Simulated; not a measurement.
Consider the following.

```
HgTe
1.0
    4.45923     0.00000     0.00000
    0.00000     4.45923     0.00000
    2.22961    -2.22961     3.30843
Hg Te
1 1
Direct
  0.00000   0.00000   0.00000
  0.75000   0.75000   0.50000
```

No spin polarisation.

Method: LDA, PAW, 420 eV (without spin-orbit coupling). Settings: 9×9×9 k-points, 0.05 eV Fermi–Dirac smearing.

Task: What band gap does the calculation give?

Result: Zero.

Task: Estimate the pressure (mean of the normal stresses, compression positive).

Result: 0.6 GPa.

Task: Predict the space group.

Result: I-4m2 (No. 119).

The 9×9×9 k-mesh is modest for a case with no gap. With Hg and Te present, leaving out spin-orbit coupling can change the band edges. The cells carry an imposed strain or load. Stability against distortions was not tested. All final runs are without spin polarisation. The cell was made from HgTe in the zinc blende structure (space group F-43m, No. 216) by this change: biaxial strain −2.00 %, plane normal [001], relaxed out of plane. Unstrained zinc blende HgTe is a zero-gap semimetal with inverted bands in experiment too, so a zero gap is not in itself a sign of the functional's error.
